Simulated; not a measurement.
Results of LDA (plane waves, PAW) for SnSe (Cmcm, No. 63, 4 atoms in the cell; start mp-2168; another space group than a measured phase of this formula).

Run with plane-wave cutoff 500 eV, 10×10×10 k mesh, gaussian smearing 0.02 eV, scalar-relativistic PAW data made under PBE.

Cell (relaxed at this level):

```cif
data_Se4Sn4
_chemical_formula_sum 'Sn4 Se4'
_space_group_name_H-M_alt 'Cmcm'
_space_group_IT_number 63
_space_group_name_Hall '-C 2c 2'
_cell_length_a 4.17666
_cell_length_b 11.40935
_cell_length_c 4.16317
_cell_angle_alpha 90.000
_cell_angle_beta 90.000
_cell_angle_gamma 90.000
loop_
_space_group_symop_operation_xyz
  'x, y, z'
  '-x, -y, -z'
  '-x, -y, z+1/2'
  'x, y, -z+1/2'
  'x, -y, -z'
  '-x, y, z'
  '-x, y, -z+1/2'
  'x, -y, z+1/2'
  'x+1/2, y+1/2, z'
  '-x+1/2, -y+1/2, -z'
  '-x+1/2, -y+1/2, z+1/2'
  'x+1/2, y+1/2, -z+1/2'
  'x+1/2, -y+1/2, -z'
  '-x+1/2, y+1/2, z'
  '-x+1/2, y+1/2, -z+1/2'
  'x+1/2, -y+1/2, z+1/2'
loop_
_atom_site_label
_atom_site_type_symbol
_atom_site_symmetry_multiplicity
_atom_site_Wyckoff_symbol
_atom_site_fract_x
_atom_site_fract_y
_atom_site_fract_z
_atom_site_occupancy
Sn1 Sn 4 c 0.00000 0.12212 0.25000 1
Se1 Se 4 c 0.00000 0.35910 0.25000 1
```
(The calculation used a cell of 4 atoms; values per cell refer to that cell.)

Task: Predict the band gap.

Result: 
- band gap = 0.09 eV (on the SCF k mesh)

Note: the relaxation could not lower the start's symmetry, so the cell can be a saddle point above a distorted one.

Spin–orbit coupling is not included.

It cost roughly 2.4 core-minutes of CPU time.

A start named mp-… is a Materials Project structure, which need not be a measured phase.

The program is an electronic-structure code.
